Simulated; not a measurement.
For rutile ZnF₂, rVV10 (PAW) gives:

lattice constant a: 4.764 Å
lattice parameter c: 3.187 Å

Problem. What does r²SCAN (PAW) give for the same quantities?

Solution. 
- lattice constant a: 4.703 Å (shrinks by 1.3 %)
- lattice parameter c: 3.127 Å (shrinks by 1.9 %)

For comparison: lattice constant a 4.704 Å (measured, room temperature, no zero-point or thermal correction; as tabulated in Kurzydłowski et al. (2020), arXiv:1912.01850); lattice parameter c 3.134 Å (measured, room temperature, no zero-point or thermal correction; as tabulated in Kurzydłowski et al. (2020), arXiv:1912.01850).

Changes are worked out from the printed values.

Unless a cell is named, each level is at its own relaxed cell (rVV10 12.05, r²SCAN 11.53 Å³/atom).

The program's density-functional and Hartree–Fock values are scalar-relativistic unless marked +SOC, with PAW data made under PBE.

The program is an electronic-structure code.
